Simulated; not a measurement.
Ge2Sb2Te5 under a change: pressure 4.5 GPa

Consider layered Ge2Sb2Te5 in the Kooi stacking, with Ge in the inner and Sb in the outer cation layers of each block (space group P-3m1, No. 164; a = 4.2936 Å, c = 17.6359 Å).

The change: a hydrostatic pressure of 4.5 GPa.

The values are results of Kohn–Sham DFT with the PBE functional, run with PAW and 420 eV plane waves, spin-orbit coupling left out, earlier PAW set, not measurements. Settings: 9×9×2 k-points, 0.05 eV Fermi–Dirac smearing.

The volume per atom drops by 3.32 Å³ to 27.96 Å³ and the density rises by 0.72 g/cm³ to 6.78 g/cm³. The lattice parameter a shrinks by 0.112 Å to 4.182 Å and the c/a ratio drops by 0.1346 (4.107 → 3.973). The shortest interatomic distance shrinks by 0.078 Å, from 3.000 Å to 2.922 Å and the band gap goes from 0.53 eV to zero.

Spin-orbit coupling, missing from the scalar runs, can matter with Sb and Te. Load acts through the strain it causes; cell and atoms are relaxed under it. PBE lacks the dispersion forces that help to bind the blocks across their van der Waals gaps, so the spacing there and its shrinkage under pressure, and with them the changes of c/a and volume, are less certain than the bond lengths within the blocks. Stability against distortions was not tested. The final runs are not spin-polarised. A zero or small gap of Ge2Sb2Te5 under pressure 4.5 GPa can be the functional's error rather than a property of the material.
